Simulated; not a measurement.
```xyz
25
Lattice="4.0707 0.0000 0.0000 0.0000 4.0707 0.0000 0.0000 0.0000 21.9669" Properties=species:S:1:pos:R:3 pbc="T T T"
Pb     0.0000     0.0000     0.3771
O      2.0354     2.0354     0.0391
Zr     2.0354     2.0354     2.3030
O      2.0354     0.0000     2.0954
O      0.0000     2.0354     2.0954
La     0.0000     0.0000     4.9104
O      2.0354     2.0354     4.3238
Sc     2.0354     2.0354     6.7398
O      2.0354     0.0000     6.2893
O      0.0000     2.0354     6.2893
La     0.0000     0.0000     9.3489
O      2.0354     2.0354     8.7106
Sc     2.0354     2.0354    11.1619
O      2.0354     0.0000    10.7203
O      0.0000     2.0354    10.7203
La     0.0000     0.0000    13.7695
O      2.0354     2.0354    13.1322
Sc     2.0354     2.0354    15.5836
O      2.0354     0.0000    15.1416
O      0.0000     2.0354    15.1416
La     0.0000     0.0000    18.1800
O      2.0354     2.0354    17.5529
Sc     2.0354     2.0354    19.9998
O      2.0354     0.0000    19.5408
O      0.0000     2.0354    19.5408
```

These are PBE (plane waves to 420 eV, PAW) values and carry that method's errors. No spin–orbit coupling; with elements this heavy it can move edges by tenths of an eV. Its k-point mesh 9×9×2, Fermi–Dirac width 0.05 eV.

Q: This cell holds two materials in layers. Name them, and give the strain that the bulk of the lead compound takes, in plane and along the normal, when it is held on this in-plane lattice.

A: A (001) superlattice of 1 unit cells of PbZrO3 and 4 of LaScO3 (both in the cubic perovskite type), in-plane lattice that of LaScO3; the cell holds Pb1O15Zr1La4Sc4 (PbZrO3 and LaScO3 held in this type, which need not be the stable form; untilted, as the cell's symmetry holds it, where a distortion can lie lower; ending in the polar group P4mm with a mean c/a of 1.08, so no longer cubic).
| Quantity | Result |
|---|---|
| strain of bulk PbZrO3 held on this lattice, in plane and along the normal | -2.76 %, then +1.84 % |
